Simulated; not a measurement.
The parent structure is Li₂Se in the anti-fluorite structure (space group Fm-3m, No. 225).

```
CELL_PARAMETERS angstrom
      0.00000     2.97241     2.97241
      2.97241     0.00000     2.97241
      2.97241     2.97241     0.00000
ATOMIC_POSITIONS crystal
  Li 0.25000 0.25000 0.25000
  Li 0.75000 0.75000 0.75000
  Se 0.00000 0.00000 0.00000
```

Cartesian axes are those of the cell as printed.

Method: PBEsol (PAW, scalar-relativistic without spin-orbit coupling).

One thing is altered: tensor shear ε_xy = +1.14 % (engineering shear γ = 0.0228), atoms relaxed at fixed cell.

Problem. Predict the stress tensor and what it implies for the stiffness.

Solution. Stress of the strained cell less that of the base (GPa, compression positive):
```
   0.01   -0.64    0.00
  -0.64    0.01    0.00
   0.00    0.00    0.01
```

Then −Δσ/γ with γ = 2ε = 0.0228 gives relaxed-ion elastic constants: C66 ≈ 28 GPa.

Stability against distortions was not tested.
